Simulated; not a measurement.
A structure of Ag-slab on TiN(111), Ti-ended-slab (a run towards one local minimum of the spacing) (facing atoms over hollows or bridges; layers strained to one cell) off equilibrium:

```yaml
crystal:
  lattice:
    - [2.95836, 0.00000, 0.00000]
    - [-1.47918, 2.56201, 0.00000]
    - [0.00000, 0.00000, 34.60900]
  atoms:
    - { symbol: Ti, position: [0.33333, 0.66667, 0.26005] }
    - { symbol: N, position: [0.66667, 0.33333, 0.29525] }
    - { symbol: Ti, position: [0.00000, 0.00000, 0.33045] }
    - { symbol: N, position: [0.33333, 0.66667, 0.36564] }
    - { symbol: Ti, position: [0.66667, 0.33333, 0.40084] }
    - { symbol: N, position: [0.00000, 0.00000, 0.43604] }
    - { symbol: Ti, position: [0.33333, 0.66667, 0.47124] }
    - { symbol: Ag, position: [0.66667, 0.33333, 0.53625] }
    - { symbol: Ag, position: [0.33333, 0.66667, 0.60415] }
    - { symbol: Ag, position: [0.00000, 0.00000, 0.67205] }
    - { symbol: Ag, position: [0.66667, 0.33333, 0.73994] }
```

Method: PBE+D3(BJ) (plane waves to 420 eV, PAW). No spin–orbit coupling; the runs are not spin-polarised. Its k-point mesh 18×18×1, Fermi–Dirac width 0.05 eV. A dipole correction is on.

**Question.** What forces act on the atoms (eV/Å, in the order given)?

**Answer.** 
| atom | Fx | Fy | Fz |
|---|---|---|---|
| Ti1 | 0.000 | 0.000 | 1.204 |
| N2 | 0.000 | 0.000 | -0.700 |
| Ti3 | 0.000 | 0.000 | -1.021 |
| N4 | 0.000 | 0.000 | 0.002 |
| Ti5 | 0.000 | 0.000 | 1.073 |
| N6 | 0.000 | 0.000 | 0.692 |
| Ti7 | 0.000 | 0.000 | -1.391 |
| Ag8 | 0.000 | 0.000 | 0.209 |
| Ag9 | 0.000 | 0.000 | 0.124 |
| Ag10 | 0.000 | 0.000 | -0.053 |
| Ag11 | 0.000 | 0.000 | -0.140 |
